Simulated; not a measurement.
System: rock-salt YAs. Method: r²SCAN (PAW).

Run with plane-wave cutoff 560 eV, 16×16×16 k mesh, Fermi–Dirac smearing 0.05 eV, scalar-relativistic PAW data made under PBE.

Cell (relaxed at this level):

```
CELL_PARAMETERS angstrom
      0.00000     2.91201     2.91201
      2.91201     0.00000     2.91201
      2.91201     2.91201     0.00000
ATOMIC_POSITIONS crystal
  Y  0.00000 0.00000 0.00000
  As 0.50000 0.50000 0.50000
```

Problem. Predict the bulk modulus.

Solution. 
bulk modulus: 81.4 GPa

The run finds no gap.

Note: the bulk modulus is −V dP/dV from two relaxed cells at ±2 % in volume.

Cost on a shared machine: around 120 core-seconds (rough).

The program is a quantum-chemistry and plane-wave code.
